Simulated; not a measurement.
The parent structure is TaAgO3 (space group R-3c, No. 167).

```
CELL_PARAMETERS angstrom
      2.73858     1.58112     4.60081
     -2.73858     1.58112     4.60081
      0.00000    -3.16223     4.60081
ATOMIC_POSITIONS crystal
  Ta 0.00032 0.00032 0.00032
  Ta 0.50032 0.50032 0.50032
  O  0.81830 0.68262 0.25054
  O  0.25054 0.81830 0.68262
  O  0.68262 0.25054 0.81830
  O  0.75054 0.18262 0.31830
  O  0.18262 0.31830 0.75054
  O  0.31830 0.75054 0.18262
  Ag 0.25041 0.25041 0.25041
  Ag 0.75041 0.75041 0.75041
```

Cartesian axes are those of the cell as printed.

All numbers come from Kohn–Sham DFT with the PBEsol functional, run with PAW and 420 eV plane waves, without spin-orbit coupling.

The change: every lattice vector is shortened by 1.71 %, atoms relaxed at fixed cell.

Task: Predict the stress tensor and what it implies for the stiffness.

Result: Stress of the strained cell less that of the base (GPa, compression positive):
```
  11.84    0.00    0.00
   0.00   11.84    0.00
   0.00    0.00   11.30
```

Then B = −ΔP/(ΔV/V₀) with ΔV/V₀ = -0.0504 gives secant stiffness values (nonlinear terms included at this strain): B (at held cell shape, above the free-shape value) ≈ 231 GPa.

As a check, the harmonic strain energy −½ V₀ Δσ:ε is 22 meV/atom; the computed energy rise is 21 meV/atom.

Stability against distortions was not tested.
